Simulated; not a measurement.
**TiC: response to strain**

Consider TiC in the rock salt structure (space group Fm-3m, No. 225; a = 4.293 Å; relaxed with 0.1 eV smearing). Axes: x, y, z lie along the cube axes.

Strains are applied to the cell and any free atomic positions relax.

All numbers come from PBEsol/PAW, no spin-orbit coupling.

Candidates:
(a) tensor shear ε_xy = +0.86 %
(b) tensor shear ε_xy = +1.43 %
(c) tensor shear ε_xy = +0.57 %

Notes on the quantities. energy relative to the base: free energy F.

Question: Order them by energy relative to the base, highest first.

Answer: (b) tensor shear ε_xy = +1.43 % (+4.4 meV/atom), (a) tensor shear ε_xy = +0.86 % (+1.6 meV/atom), (c) tensor shear ε_xy = +0.57 % (+0.7 meV/atom)

Stability against distortions was not tested. All final runs are without spin polarisation.
